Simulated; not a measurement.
A self-consistent single point of AlFe (Pm-3m, 2 atoms in the cell) with the unnamed code.

Method: PBEsol, PAW files made with PBE (plane waves; the unnamed code).

```xyz
2
Lattice="2.8025 0.0000 0.0000 0.0000 2.8025 0.0000 0.0000 0.0000 2.8025" Properties=species:S:1:pos:R:3 pbc="T T T"
Al     0.0000     0.0000     0.0000
Fe     1.4013     1.4013     1.4013
```
Moments meant for the start (each program seeds them in its own way; μB, in the order of the atoms Al Fe): 0.0 4.0.

Reference input (self-consistent single point, DFT, PBE, plane waves, PAW files): basis.ecutwfc = 420 eV; kpoints.mp_grid.grid = 12 12 12; hamiltonian.xc = pbe; hamiltonian.pseudopotentials = {kind: paw} (the program's default PAW files); magnetization.spin_polarized = true; scf.occupations.method = fermi_dirac; scf.occupations.width = 0.1 eV. This run's input differs from it in these lines:

Unnamed-code input:
```diff
@@ -13,3 +13,3 @@
 hamiltonian:
-  xc: pbe
+  xc: pbesol
   pseudopotentials: { paw: { folder: ./paw }, kind: paw }
```

Log, with long lists cut:

```
SCF iter   1: F=—  HF=-4975.437386 eV  |F-HF|=—  |Δ(HF+E_count)|=         —  Δρ=2.95e-1 (↑2.95e-1 ↓1.72e-1)  dr2=2.95e0  dr2_m=1.08e1  M=0.941 μB ∫|m|=1.068 μB  β_m=0.30  ethr=3.10e-3  ⟨swp⟩=4.2  Hψ=11785  notcnv=0
Mixer restart at iter 1: flushing history
all-band conjugate gradients solve this SCF's bands
preconditioner: auto → none
   [... lines left out ...]
SCF iter  10: F=—  HF=-4974.104652 eV  |F-HF|=—  |Δ(HF+E_count)|=   1.41e-7  Δρ=4.10e-6 (↑1.84e-6 ↓4.10e-6)  dr2=6.40e-9  dr2_m=3.68e-10  M=0.606 μB ∫|m|=0.672 μB  β_m=0.96  ethr=3.40e-9  ⟨swp⟩=2.2  Hψ=3393  notcnv=0  defer=173
SCF iter  11: F=-4974.104652 eV  HF=-4974.104652 eV  |F-HF|=8.67e-10  |Δ(HF+E_count)|=   1.04e-9  Δρ=1.17e-6 (↑1.17e-6 ↓1.02e-6)  dr2=9.50e-10  dr2_m=1.49e-12  M=0.606 μB ∫|m|=0.672 μB  ethr=3.37e-11  ⟨swp⟩=5.7  Hψ=10045  notcnv=0
SCF 1 converged in 11 iterations: F = -4974.104652 eV  dr2 = 9.50e-10
Magnetization: 0.6060 μB (9.8030 up, 9.1970 down)
Absolute magnetization: 0.6722 μB (∫|ρ↑−ρ↓|, with the PAW one-centre terms)
Spin contamination: 0.0054 ħ² per cell (⟨S²⟩ above its minimum at these occupations)
Per-site moments (μB) at R_I (Å): [(-0.017608061981245114, 1.0011677911942791), (0.6188680080218015, 1.0011677911942791)]
Free energy (F): -4974.104652 eV
Internal energy: -4974.036294 eV  (E = F + TS)
E sigma→0 (E₀):  -4974.070473 eV
Entropy (-TS):   -0.068358 eV (-34.179 meV/atom)
Fermi energy:    15.134497 eV
--- Forces (eV/Å), atoms counted from 1 ---
  atom   1  Al    -0.00000000    -0.00000000    -0.00000000
  atom   2  Fe     0.00000000    -0.00000000     0.00000000
--- Stress (GPa, compression-positive) ---
        9.489898      -0.000000       0.000000
        0.000000       9.489898       0.000000
       -0.000000       0.000000       9.489898
  P = ⅓ Tr σ = 9.4899 GPa (94.899 kbar)
  The stress holds the Pulay correction. Without it, at fixed plane waves, as pw.x and ABINIT print it: P = 9.4002 GPa
```

The run converged in 11 iterations. Against the reference run the pressure goes from 15.75 to 9.49 GPa and the size of the net moment hardly changes (0.31 to 0.30 μB/atom).

The starting cell comes from a database of computed structures (which also holds hypothetical and non-ambient phases and stackings), without a prior relaxation at this level. Its lattice was rescaled by a random factor within 2.5 % of one. The moments shrank to a small part of their start, a low-spin state that need not be the lowest. With a pressure of about 9 GPa the cell is away from its equilibrium volume at this level. The unnamed code's pressure includes its estimate of the finite-basis (Pulay) stress.
